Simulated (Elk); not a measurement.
**Short convergence ladders for Au (Fm-3m, 1 atom in the cell)**

```xyz
1
Lattice="0.0000 2.0339 2.0339 2.0339 0.0000 2.0339 2.0339 2.0339 0.0000" Properties=species:S:1:pos:R:3 pbc="T T T"
Au     0.0000     0.0000     0.0000
```

Base method: PBEsol, all-electron FP-LAPW, Elk's shipped species files, LAPW+lo basis (Elk).

Base settings: xctype = 22; rgkmax = 7.5; stype = 3; swidth = 0.00367493 Ha; ngridk = 5 5 5; gmaxvr = 14 1/bohr; nxoapwlo = 1.

**The setting gmaxvr**

The mesh stays at the base's, so the ladder's end is converged at best in this setting alone.

Only quantities that move along the ladder and can be compared are tabulated.

| gmaxvr | free energy less the last step's (meV/atom) |
|---|---|
| 8 1/bohr | -2.86 |
| 10 1/bohr | -1.95 |
| 12 1/bohr | -1.43 |
| 14 1/bohr | -1.40 |
| 16 1/bohr | -1.02 |
| 20 1/bohr | -0.37 |
| 24 1/bohr | 0.00 |

Coarsest gmaxvr that holds the free energy within 0.5 meV/atom: not settled: the last two steps still differ by 0.37 meV/atom, over half the tolerance, so the ladder does not show it.

**The setting lmaxo**

The mesh stays at the base's, so the ladder's end is converged at best in this setting alone.

Only quantities that move along the ladder and can be compared are tabulated.

These are the values that this program gave, and no reference: the integrated charge misses the electron count noticeably.

| lmaxo | free energy less the last step's (meV/atom) |
|---|---|
| 3 | 25.18 |
| 4 | 16.28 |
| 5 | 14.28 |
| 7 | -0.36 |
| 8 | 0.00 |

Coarsest lmaxo that holds the free energy within 1 meV/atom of the last step, with all finer ones: 7 among the values tabulated; the step before, 5, is off by 14 meV/atom. The table has no row for 6, so it does not show whether 6 would do.

On the base run: the starting cell has typed, rounded lattice constants, without a prior relaxation at this level. Its lattice was rescaled by up to half a per cent. Values depend on the basis (sphere radii, cutoffs, local orbitals), which need not be converged. Without a gap this mesh is coarse (it stands for a supercell whose shortest vector is 14 Å).
